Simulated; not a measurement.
Functionals compared on N on the 1x1 (0001) surface of Ti3Al (cut with top plane Al + 3 Ti), one in a 1x1 cell, started at the site 'top Ti', in the program (plane waves, PAW). The structure was relaxed with PBE; the other rows are single points on it, each with its references at the same level. Cutoff 420 eV (500 eV for r2SCAN).

Host crystal: Ti3Al, a metal or without a clear band gap (PBE).

Model: 17-atom slab, 7.1 Å thick at the start under the adsorbate (thin: gaps and levels are the slab's own), 6x6x1 mesh, Fermi-Dirac 0.1 eV, dipole correction, 8 atoms held, the rest relaxed; held to the start's symmetry, so lower structures may exist; spin-polarised, no spin-orbit, no U, no dispersion correction. At the end it is bonded to 3 Ti. In PBE it is, or lies within 0.03 eV of, the lowest of the starts that converged. These notes are the PBE run's. r2SCAN: The program's check for a lower electronic state was not made. Adsorption energies are against ½ N2(g). A negative adsorption energy means that the adsorbate is more stable on the surface than in its reference. The rows end in different magnetic states. In PBE and RPBE the moment sits almost wholly on the Ti atoms of the held, bare bottom face, not on N or the Ti bonded to it. In r2SCAN all four layers carry Ti moments, alternating in sign from layer to layer and largest on the bottom face (8.55 μB absolute; the table gives the size of the net moment), so its differences from the other rows mix the change of functional with a change of magnetic state.

```tsv
functional	adsorption energy (eV)	work function of the top face (eV)	change of the work function (eV)	magnetic moment of the cell (μB)	rough cost of the single point
PBE	-2.78	4.85	0.55	2.22	–
RPBE	-2.59	4.73	0.54	2.59	very roughly 8 core-minutes
r2SCAN	-3.59	4.59	0.23	2.94	roughly 30 core-minutes
```

The program is a quantum-chemistry and plane-wave code.
